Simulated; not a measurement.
## ScCuO2: stress against strain

ScCuO2 (P6_3/mmc, 12.531 Å³/atom and stress up to 0.01 GPa in the relaxed cell, c along z) under an equal strain ε in the (0001) plane with the normal axis free, as in a coherent film. PBEsol in a plane-wave DFT program (PAW, default set), 420 eV, 12×12×3 Γ-centred mesh, Fermi-Dirac smearing 0.05 eV; ions are relaxed, or left where forces stay under 0.02 eV/Å, within the symmetry of each cell. Stress is positive for a compressed cell.

Here s stands for strain and y for stress xx.

```csv
strain (%),stress xx (GPa)
-1.50,3.62
-0.75,1.77
0.00,0.00
0.75,-1.68
1.50,-3.28
3.00,?
```

The 5 complete rows are fitted with a straight line, y against s. Means: s 0, y 0.086. About the means, the sum of products is -12.938 and the sum of squares of s is 5.6250; the slope is their ratio. Least squares gives y = 0.086 - 2.3000·s. Residuals (row less fit): 0.084, -0.041, -0.086, -0.041, 0.084; standard error 0.091 (degrees of freedom: 3). The slope gives the biaxial elastic modulus of this plane = 230 ± 4 GPa (± standard error of the fit, which holds the terms cut off).

Estimate the missing y (s = 3.00); what did the run itself give?

y = 0.086 - 2.3000 × 3.00 = -6.814 GPa. The calculation gives -6.23 GPa, 0.584 GPa above the prediction (5.9 % of the range of y in the table). The row lies outside the fitted rows, so this is an extrapolation. From the scatter of the fitted rows alone, a prediction at this place has a standard error of 0.152 GPa, so the miss is 3.8 times that.

A polynomial of degree 2 through the 8 other runs of the series gives -6.20 there, so most of the miss is curvature that the fit leaves out. The start is a measured cell from the literature; how it stands against other phases or cation orders wasn't checked. Rows are the converged runs of the series near zero and its far end, less any whose ions stayed unrelaxed beside relaxed ones; series whose fitted rows scatter by over a few per cent of the range, as at a crossing or softening among them, aren't shown in this form. Most that stay on the fit to the last digits aren't either.
